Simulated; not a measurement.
Step 13 of a relaxation of a melt-quenched model of hydrogenated amorphous silicon (Si136H10). It is a model cell: composition and starting density were chosen by hand, and all elements were melted together.

```
CELL_PARAMETERS angstrom
     13.98897     0.12949     0.00248
      0.12949    13.62291     0.03286
      0.00248     0.03286    14.07412
ATOMIC_POSITIONS crystal
  Si 0.63254 0.50301 0.98629
  Si 0.07868 0.08300 0.81759
  Si 0.11858 0.54029 0.52029
  Si 0.17401 0.32295 0.37308
  Si 0.16885 0.56305 0.06536
  Si 0.32712 0.33671 0.02736
  Si 0.30074 0.43566 0.22564
  Si 0.17547 0.31578 0.19517
  Si 0.77734 0.62789 0.18067
  Si 0.07343 0.70035 0.58486
  Si 0.66422 0.40482 0.29205
  Si 0.64436 0.91320 0.88175
  Si 0.31710 0.51270 0.00023
  Si 0.95577 0.08377 0.61732
  Si 0.68017 0.65782 0.91063
  Si 0.84528 0.77613 0.70245
  Si 0.27962 0.86506 0.66334
  Si 0.16050 0.41562 0.65522
  Si 0.29156 0.57087 0.44215
  Si 0.29085 0.85740 0.40597
  Si 0.69942 0.07021 0.73648
  Si 0.03448 0.79371 0.15102
  Si 0.79653 0.37402 0.77743
  Si 0.37213 0.66601 0.21004
  Si 0.57747 0.28983 0.39565
  Si 0.64855 0.08723 0.89412
  Si 0.48925 0.64724 0.66038
  Si 0.58608 0.11713 0.37959
  Si 0.56558 0.58858 0.80538
  Si 0.09061 0.41086 0.06945
  Si 0.92619 0.70623 0.95730
  Si 0.51369 0.85638 0.79525
  Si 0.66024 0.79661 0.00593
  Si 0.76723 0.28387 0.43588
  Si 0.95460 0.40764 0.30347
  Si 0.25677 0.53197 0.84800
  Si 0.14523 0.92436 0.82860
  Si 0.96500 0.47984 0.57578
  Si 0.40482 0.82224 0.15082
  Si 0.30418 0.69772 0.86088
  Si 0.14853 0.14144 0.95726
  Si 0.10224 0.48618 0.79964
  Si 0.98777 0.20845 0.24192
  Si 0.64092 0.81883 0.69335
  Si 0.31700 0.20546 0.15651
  Si 0.14861 0.77949 0.44953
  Si 0.25874 0.89953 0.10089
  Si 0.05566 0.10724 0.36973
  Si 0.08262 0.70308 0.01616
  Si 0.38068 0.42966 0.77256
  Si 0.44277 0.29322 0.27677
  Si 0.35565 0.19919 0.64273
  Si 0.22180 0.28210 0.89875
  Si 0.85026 0.23524 0.01981
  Si 0.84113 0.04709 0.38176
  Si 0.76004 0.01804 0.52361
  Si 0.49662 0.38435 0.03173
  Si 0.77585 0.91912 0.77068
  Si 0.49400 0.34063 0.86707
  Si 0.10915 0.84272 0.67906
  Si 0.78113 0.48633 0.08273
  Si 0.46293 0.43840 0.18665
  Si 0.42909 0.06893 0.00064
  Si 0.91298 0.10925 0.79266
  Si 0.21456 0.93687 0.27075
  Si 0.32279 0.40699 0.39362
  Si 0.92838 0.17119 0.46866
  Si 0.83789 0.30518 0.62833
  Si 0.07108 0.92665 0.38271
  Si 0.88016 0.96893 0.90700
  Si 0.11686 0.15223 0.12515
  Si 0.26843 0.06445 0.05060
  Si 0.29983 0.08652 0.28401
  Si 0.78347 0.74625 0.45521
  Si 0.26937 0.30939 0.73632
  Si 0.49155 0.16584 0.87877
  Si 0.57347 0.54081 0.41846
  Si 0.30716 0.96394 0.80119
  Si 0.99452 0.59281 0.72112
  Si 0.80095 0.45161 0.53067
  Si 0.83528 0.82543 0.04920
  Si 0.49992 0.88972 0.27163
  Si 0.41510 0.90924 0.92190
  Si 0.55099 0.99671 0.69780
  Si 0.72258 0.11394 0.28042
  Si 0.46484 0.05801 0.28401
  Si 0.95174 0.47471 0.14344
  Si 0.32352 0.96211 0.53400
  Si 0.44196 0.62317 0.93683
  Si 0.63827 0.42421 0.83430
  Si 0.10432 0.15046 0.66218
  Si 0.47808 0.40611 0.47813
  Si 0.43361 0.63265 0.36430
  Si 0.01910 0.31238 0.61772
  Si 0.94852 0.64812 0.17949
  Si 0.91045 0.27495 0.86861
  Si 0.74735 0.32362 0.13202
  Si 0.24054 0.11397 0.56113
  Si 0.00883 0.92771 0.55944
  Si 0.91888 0.77862 0.55104
  Si 0.22374 0.59341 0.21816
  Si 0.70085 0.60983 0.52955
  Si 0.80454 0.45894 0.36244
  Si 0.14758 0.63546 0.36029
  Si 0.48737 0.77585 0.01171
  Si 0.97510 0.93381 0.04875
  Si 0.72327 0.64946 0.70573
  Si 0.97748 0.75988 0.80222
  Si 0.60051 0.25744 0.08522
  Si 0.33201 0.70461 0.69501
  Si 0.19752 0.81036 0.95338
  Si 0.72027 0.01503 0.14327
  Si 0.65805 0.85024 0.31869
  Si 0.21017 0.15997 0.40501
  Si 0.98502 0.04541 0.17502
  Si 0.83565 0.63070 0.34305
  Si 0.45085 0.79517 0.40699
  Si 0.43361 0.48705 0.62306
  Si 0.57843 0.55028 0.24197
  Si 0.62107 0.96474 0.45416
  Si 0.48661 0.14436 0.14159
  Si 0.63172 0.71776 0.17681
  Si 0.73230 0.17080 0.60406
  Si 0.27400 0.56095 0.60930
  Si 0.06463 0.35924 0.90659
  Si 0.99634 0.57224 0.32931
  Si 0.79225 0.87086 0.21018
  Si 0.81915 0.25233 0.26802
  Si 0.01874 0.32384 0.44474
  Si 0.78323 0.08072 0.00064
  Si 0.41591 0.08726 0.75231
  Si 0.54809 0.76821 0.54871
  Si 0.49224 0.93564 0.55633
  Si 0.82762 0.57245 0.93766
  Si 0.84364 0.53812 0.77340
  Si 0.93026 0.93138 0.29059
  H  0.80783 0.94392 0.58797
  H  0.64114 0.74166 0.34740
  H  0.61746 0.98836 0.12388
  H  0.97258 0.87223 0.85036
  H  0.94339 0.22947 0.07527
  H  0.11662 0.78389 0.22315
  H  0.43353 0.24845 0.58648
  H  0.63715 0.21325 0.99333
  H  0.63159 0.20947 0.58644
  H  0.42044 0.60478 0.13420
```

The numbers are results of PBE, scalar-relativistic without spin-orbit coupling (plane waves to 420 eV, PAW), not measurements. Sampling: the zone centre alone; Fermi-Dirac width 0.05 eV; no spin polarisation.

Problem. What forces act on the atoms?

Solution. 
| atom | Fx | Fy | Fz |
|---|---|---|---|
| Si1 | 0.05 | 0.06 | -0.03 |
| Si2 | -0.10 | 0.01 | -0.08 |
| Si3 | -0.04 | -0.02 | 0.02 |
| Si4 | 0.01 | -0.03 | -0.02 |
| Si5 | 0.00 | -0.01 | 0.01 |
| Si6 | 0.03 | 0.02 | -0.04 |
| Si7 | -0.05 | 0.07 | -0.02 |
| Si8 | 0.10 | 0.04 | 0.00 |
| Si9 | -0.06 | 0.15 | 0.05 |
| Si10 | -0.04 | -0.02 | 0.02 |
| Si11 | 0.01 | -0.02 | 0.06 |
| Si12 | -0.05 | -0.04 | 0.02 |
| Si13 | 0.00 | 0.00 | 0.02 |
| Si14 | 0.01 | -0.03 | 0.01 |
| Si15 | -0.01 | -0.09 | 0.05 |
| Si16 | -0.08 | 0.02 | -0.05 |
| Si17 | -0.03 | -0.01 | 0.02 |
| Si18 | 0.01 | 0.07 | 0.01 |
| Si19 | 0.01 | -0.02 | -0.05 |
| Si20 | 0.01 | 0.00 | 0.01 |
| Si21 | 0.08 | 0.03 | 0.00 |
| Si22 | 0.12 | -0.06 | 0.03 |
| Si23 | 0.00 | 0.03 | 0.02 |
| Si24 | 0.01 | -0.01 | -0.04 |
| Si25 | 0.08 | -0.03 | 0.06 |
| Si26 | 0.05 | 0.00 | 0.07 |
| Si27 | -0.02 | -0.02 | 0.04 |
| Si28 | -0.04 | 0.03 | 0.00 |
| Si29 | -0.02 | -0.01 | 0.02 |
| Si30 | -0.02 | 0.01 | 0.03 |
| Si31 | -0.01 | 0.02 | 0.01 |
| Si32 | -0.12 | -0.02 | 0.00 |
| Si33 | 0.03 | -0.01 | 0.03 |
| Si34 | 0.04 | -0.02 | -0.17 |
| Si35 | -0.02 | 0.02 | -0.01 |
| Si36 | 0.01 | 0.00 | 0.00 |
| Si37 | -0.01 | -0.01 | -0.03 |
| Si38 | 0.03 | -0.03 | 0.02 |
| Si39 | 0.03 | 0.01 | -0.01 |
| Si40 | 0.00 | -0.02 | -0.02 |
| Si41 | 0.02 | 0.01 | 0.03 |
| Si42 | 0.02 | -0.03 | -0.02 |
| Si43 | 0.06 | -0.10 | -0.06 |
| Si44 | 0.08 | -0.05 | -0.02 |
| Si45 | 0.00 | -0.02 | 0.06 |
| Si46 | -0.04 | 0.00 | -0.02 |
| Si47 | -0.02 | -0.02 | 0.02 |
| Si48 | -0.01 | 0.01 | 0.01 |
| Si49 | -0.01 | 0.01 | -0.02 |
| Si50 | 0.01 | 0.01 | 0.01 |
| Si51 | -0.10 | -0.01 | -0.05 |
| Si52 | 0.04 | 0.01 | -0.02 |
| Si53 | 0.02 | 0.03 | 0.02 |
| Si54 | 0.13 | 0.05 | 0.05 |
| Si55 | 0.00 | 0.03 | 0.01 |
| Si56 | 0.03 | 0.03 | 0.00 |
| Si57 | -0.01 | -0.01 | 0.02 |
| Si58 | 0.10 | -0.03 | 0.03 |
| Si59 | 0.00 | 0.00 | 0.02 |
| Si60 | 0.10 | 0.07 | -0.04 |
| Si61 | 0.03 | -0.07 | -0.06 |
| Si62 | 0.01 | -0.01 | 0.00 |
| Si63 | 0.00 | 0.01 | 0.00 |
| Si64 | 0.14 | 0.03 | 0.04 |
| Si65 | -0.01 | -0.03 | -0.05 |
| Si66 | -0.01 | -0.02 | -0.04 |
| Si67 | 0.03 | 0.00 | -0.01 |
| Si68 | 0.04 | -0.01 | -0.03 |
| Si69 | -0.01 | -0.03 | 0.04 |
| Si70 | 0.00 | 0.19 | -0.22 |
| Si71 | -0.03 | 0.04 | 0.07 |
| Si72 | -0.02 | 0.00 | -0.03 |
| Si73 | 0.00 | 0.01 | 0.01 |
| Si74 | 0.00 | 0.01 | -0.09 |
| Si75 | -0.02 | -0.02 | 0.00 |
| Si76 | 0.00 | -0.01 | 0.03 |
| Si77 | 0.03 | -0.02 | -0.03 |
| Si78 | -0.04 | -0.05 | 0.03 |
| Si79 | 0.01 | 0.05 | -0.02 |
| Si80 | 0.00 | -0.01 | 0.02 |
| Si81 | -0.04 | -0.09 | 0.11 |
| Si82 | 0.01 | -0.01 | -0.01 |
| Si83 | 0.02 | 0.01 | 0.03 |
| Si84 | -0.02 | -0.01 | -0.01 |
| Si85 | 0.03 | 0.00 | 0.02 |
| Si86 | 0.02 | -0.01 | -0.01 |
| Si87 | -0.01 | 0.00 | 0.05 |
| Si88 | 0.02 | -0.01 | -0.03 |
| Si89 | -0.01 | 0.02 | -0.01 |
| Si90 | 0.03 | 0.02 | 0.00 |
| Si91 | 0.03 | -0.01 | 0.05 |
| Si92 | 0.00 | 0.03 | -0.01 |
| Si93 | -0.01 | 0.01 | -0.02 |
| Si94 | -0.09 | 0.02 | -0.04 |
| Si95 | -0.02 | -0.02 | 0.02 |
| Si96 | 0.01 | -0.01 | -0.02 |
| Si97 | 0.06 | -0.01 | -0.05 |
| Si98 | 0.00 | 0.00 | -0.02 |
| Si99 | 0.00 | 0.01 | -0.01 |
| Si100 | 0.00 | 0.04 | 0.07 |
| Si101 | -0.01 | 0.07 | -0.04 |
| Si102 | -0.07 | 0.03 | 0.07 |
| Si103 | -0.01 | 0.00 | -0.03 |
| Si104 | 0.05 | 0.02 | 0.03 |
| Si105 | -0.02 | 0.00 | -0.01 |
| Si106 | -0.17 | -0.06 | 0.10 |
| Si107 | -0.02 | 0.03 | -0.05 |
| Si108 | 0.02 | 0.17 | 0.19 |
| Si109 | -0.04 | 0.02 | 0.03 |
| Si110 | 0.03 | -0.01 | 0.01 |
| Si111 | 0.00 | 0.02 | 0.01 |
| Si112 | 0.01 | -0.02 | 0.01 |
| Si113 | 0.09 | -0.17 | 0.22 |
| Si114 | 0.02 | -0.02 | -0.02 |
| Si115 | 0.00 | -0.05 | -0.04 |
| Si116 | 0.01 | -0.01 | -0.02 |
| Si117 | -0.02 | -0.03 | -0.02 |
| Si118 | -0.02 | 0.01 | 0.00 |
| Si119 | -0.04 | 0.05 | -0.06 |
| Si120 | 0.01 | 0.01 | 0.00 |
| Si121 | 0.01 | 0.01 | 0.04 |
| Si122 | 0.03 | -0.04 | -0.01 |
| Si123 | -0.03 | -0.03 | 0.01 |
| Si124 | 0.03 | 0.03 | -0.02 |
| Si125 | -0.01 | 0.00 | 0.00 |
| Si126 | 0.04 | -0.02 | 0.04 |
| Si127 | -0.05 | -0.06 | 0.04 |
| Si128 | -0.08 | 0.07 | 0.27 |
| Si129 | 0.00 | -0.01 | -0.03 |
| Si130 | -0.14 | -0.08 | -0.08 |
| Si131 | 0.01 | -0.01 | -0.01 |
| Si132 | 0.00 | -0.01 | 0.00 |
| Si133 | 0.03 | -0.02 | 0.02 |
| Si134 | -0.03 | -0.02 | -0.01 |
| Si135 | -0.01 | -0.01 | -0.01 |
| Si136 | 0.04 | 0.02 | -0.02 |
| H137 | 0.02 | 0.00 | 0.00 |
| H138 | 0.02 | 0.20 | -0.12 |
| H139 | -0.01 | -0.01 | -0.01 |
| H140 | 0.04 | -0.25 | -0.16 |
| H141 | -0.12 | -0.02 | -0.06 |
| H142 | -0.16 | 0.11 | -0.12 |
| H143 | -0.01 | -0.02 | 0.02 |
| H144 | 0.01 | -0.02 | -0.05 |
| H145 | 0.01 | -0.01 | 0.02 |
| H146 | -0.02 | 0.03 | 0.02 |
(forces in eV/Å)
